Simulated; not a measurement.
fcc Pt (1 1 1) on zinc-blende BAs (0 0 1) (film strained to the substrate, started from cuts of the bulks and a machine-learned relaxation)

A periodic stack without vacuum, fcc Pt (1 1 1) on zinc-blende BAs (0 0 1) (film strained to the substrate, started from cuts of the bulks and a machine-learned relaxation): substrate slab As15B18, film Pt20, surface cells [[0, -1], [3, 1]] and [[1, -2], [3, -1]], film strained by -1.1 and +2.8 %, outermost planes B/B and Pt/Pt as cut, which need not be the usual terminations and can put a slab off its formula.

The start was prepared with a machine-learned potential, and the result is one local minimum, with the in-plane cell held and forces under 0.04 eV/Å; the film can end far from its bulk form.

Computed with PBE (plane waves to 420 eV, PAW). No spin–orbit coupling; the runs are not spin-polarised; PBE gaps are too small against experiment. Its k-point mesh 6×4×1, Fermi–Dirac width 0.05 eV.

* **interface area**: 34.7 Å²
* **period**: 22.14 Å
* **gaps between the outermost planes at the two interfaces**: 1.32 and 1.32 Å
* **B–Pt contacts across the interfaces within 1.22 times the sum of covalent radii**: 16, mean 2.16 Å
* **As–Pt contacts across the interfaces within 1.22 times the sum of covalent radii**: 6, mean 2.93 Å
* **hole barrier (PBE)**: 0.13 eV
* **electron barrier (PBE)**: 1.08 eV

```yaml
crystal:
  lattice:
    - [4.80938, -0.00003, -0.04263]
    - [2.40445, 7.21414, -0.05310]
    - [0.39657, 0.10265, 22.14188]
  atoms:
    - { symbol: As, position: [0.58940, 0.17429, 0.08967] }
    - { symbol: As, position: [0.93255, 0.50638, 0.09000] }
    - { symbol: As, position: [0.26133, 0.84065, 0.08693] }
    - { symbol: As, position: [0.58507, 0.17476, 0.30600] }
    - { symbol: As, position: [0.91966, 0.50560, 0.30601] }
    - { symbol: As, position: [0.25232, 0.84028, 0.30601] }
    - { symbol: As, position: [0.08892, 0.17166, 0.19701] }
    - { symbol: As, position: [0.42478, 0.50877, 0.19704] }
    - { symbol: As, position: [0.75657, 0.84043, 0.19800] }
    - { symbol: As, position: [0.58145, 0.17390, 0.52235] }
    - { symbol: As, position: [0.90617, 0.50598, 0.52203] }
    - { symbol: As, position: [0.24309, 0.84029, 0.52510] }
    - { symbol: As, position: [0.08440, 0.17147, 0.41500] }
    - { symbol: As, position: [0.41145, 0.50858, 0.41497] }
    - { symbol: As, position: [0.74801, 0.84024, 0.41402] }
    - { symbol: B, position: [0.92065, 0.00353, 0.14249] }
    - { symbol: B, position: [0.25948, 0.34022, 0.14490] }
    - { symbol: B, position: [0.59675, 0.67738, 0.14253] }
    - { symbol: B, position: [0.37208, 0.03986, 0.03017] }
    - { symbol: B, position: [0.76455, 0.34078, 0.03885] }
    - { symbol: B, position: [0.15435, 0.64066, 0.02996] }
    - { symbol: B, position: [0.91739, 0.00716, 0.36011] }
    - { symbol: B, position: [0.25009, 0.34015, 0.36064] }
    - { symbol: B, position: [0.58279, 0.67331, 0.36011] }
    - { symbol: B, position: [0.42028, 0.00726, 0.25191] }
    - { symbol: B, position: [0.75462, 0.34025, 0.25137] }
    - { symbol: B, position: [0.08875, 0.67342, 0.25191] }
    - { symbol: B, position: [0.93320, 0.03944, 0.58188] }
    - { symbol: B, position: [0.23997, 0.34031, 0.57318] }
    - { symbol: B, position: [0.55024, 0.64015, 0.58208] }
    - { symbol: B, position: [0.42081, 0.00323, 0.46952] }
    - { symbol: B, position: [0.74537, 0.33994, 0.46711] }
    - { symbol: B, position: [0.07090, 0.67708, 0.46950] }
    - { symbol: Pt, position: [0.44224, 0.44446, 0.64152] }
    - { symbol: Pt, position: [0.84494, 0.63855, 0.65112] }
    - { symbol: Pt, position: [0.24247, 0.83793, 0.64795] }
    - { symbol: Pt, position: [0.64530, 0.03377, 0.65297] }
    - { symbol: Pt, position: [0.05014, 0.22745, 0.64212] }
    - { symbol: Pt, position: [0.98711, 0.03547, 0.75503] }
    - { symbol: Pt, position: [0.38085, 0.24023, 0.75349] }
    - { symbol: Pt, position: [0.78572, 0.43135, 0.75281] }
    - { symbol: Pt, position: [0.18586, 0.63261, 0.75410] }
    - { symbol: Pt, position: [0.58409, 0.83245, 0.75509] }
    - { symbol: Pt, position: [0.52618, 0.63272, 0.85800] }
    - { symbol: Pt, position: [0.92820, 0.83236, 0.85697] }
    - { symbol: Pt, position: [0.32211, 0.03557, 0.85706] }
    - { symbol: Pt, position: [0.72367, 0.24041, 0.85857] }
    - { symbol: Pt, position: [0.12771, 0.43147, 0.85930] }
    - { symbol: Pt, position: [0.06707, 0.22774, 0.96994] }
    - { symbol: Pt, position: [0.45779, 0.44482, 0.97051] }
    - { symbol: Pt, position: [0.86074, 0.63915, 0.96105] }
    - { symbol: Pt, position: [0.26453, 0.83829, 0.96402] }
    - { symbol: Pt, position: [0.66591, 0.03417, 0.95911] }
```
